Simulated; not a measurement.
## HgSe: isotropic strain −3.00 %

The parent structure is HgSe in the zinc blende structure (space group F-43m, No. 216; a = 6.133 Å).

Perturbation: every lattice vector is shortened by 3.00 %; the atoms relax in the strained cell.

Calculations: plane-wave PAW DFT at the PBEsol level (unnamed code 420 eV), spin-orbit coupling left out. Γ-centred 9×9×9 mesh, Fermi–Dirac width 0.05 eV.

```csv
quantity,base,changed,shift
volume per atom,28.83 Å³,26.31 Å³,-2.52 Å³
space group,F-43m (No. 216),F-43m (No. 216),–
energy relative to the base (free energy F),0 meV/atom,+43 meV/atom,+43 meV/atom
pressure,0.0 GPa,5.9 GPa,+5.9 GPa
band gap,zero,zero,–
```

Cost of the whole job for the changed cell (relaxation, final SCF and bands): very roughly 12 core-seconds.

A case with no gap was solved on a k-mesh chosen for an insulator, which is coarse for it. With Hg present, leaving out spin-orbit coupling can change the band edges. Whether these cells are dynamically stable was not tested. All final runs are without spin polarisation. Zinc blende HgSe is a semimetal with inverted bands: in both cells the s-like level at Γ lies below a threefold p-like level that is only partly filled, so symmetry keeps the gap at zero.
